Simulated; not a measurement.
This concerns the energy of the reaction as written. Reaction: 4 C (graphite) + Ni (fcc) → cell A. A negative value means that the right-hand side lies lower.

Cell A: a stack of composition NiC4 on in-plane vectors close to, but slightly shorter than, those of relaxed Ni (fcc, Fm-3m) (111), and not a cut of that crystal, 5 atoms, hexagonal cell of 2.45 Å (5.2 Å²), symmetry P6/mmm, 6.7 Å thick under 13 Å of vacuum, so it may be strained; planes from bottom to top: C2 | Ni | C2; a model cell; spin state with PBE: net moment 0.8 μB a cell, k-point mesh 21×21×1.
```
CELL_PARAMETERS angstrom
      2.44885     0.00000     0.00000
     -1.22442     2.12076     0.00000
      0.00000     0.00000    19.94975
ATOMIC_POSITIONS crystal
  C  0.00000 0.00000 0.33174
  C  0.33333 0.66667 0.33174
  Ni 0.66667 0.33333 0.50000
  C  0.00000 0.00000 0.66826
  C  0.33333 0.66667 0.66826
```

Reference: C (graphite, P6₃/mmc), 4 atoms in the cell, k-point mesh 18×18×6 on the run's own vectors. Conventional cell: a = b = 2.4650 Å, c = 6.7419 Å, α = β = 90.00°, γ = 120.00°.

Reference: Ni (fcc, Fm-3m), 1 atom in the cell, a perfect crystal on its own relaxed lattice (nearest neighbours 2.461 Å apart, against 2.449 Å in cell A); spin state with PBE: net moment 0.6 μB a cell, k-point mesh 21×21×22 on the run's own vectors.

Computed with an electronic-structure code (plane waves, PAW), the program's default PAW set, cutoff 420 eV, 500 eV for r2SCAN. The structures are at rest with PBE+D3(BJ), within the held lattices; other levels are single points on them. Neutral cells; Fermi-Dirac smearing of at most 0.10 eV in the solids, energies taken to zero width. The lattices are those relaxed with PBE+D3(BJ) or held as stated, so at other levels the solids can be strained, which adds to the spread. A dispersion term (D3(BJ), or D4 for r2SCAN) was computed beside these levels and is taken off wherever the name lacks it. Nuclei at rest; no vibrational terms. The structures are the rest points that the relaxations reached, not proven lowest. Spin states are those reached from the starting moments, not proven ground states. Values are for these cell sizes. Cell A has symmetry P6/mmm and got no random move, so less symmetric positions, which may lie lower, weren't tried.

**Question.** Give the value at the level PBE.

**Answer.** 1.22 eV, for 4 C (graphite) + Ni (fcc) → cell A.

**Question.** How does the value move with the functional?

**Answer.** 
| Level | value (eV) | less PBE |
|---|---|---|
| PBE+D3(BJ) | 1.54 | 0.32 |
| r2SCAN | 1.35 | 0.13 |
| r2SCAN+D4 | 1.48 | 0.26 |

The levels span 0.32 eV, from PBE (1.22) to PBE+D3(BJ) (1.54).

The program is a first-principles code.
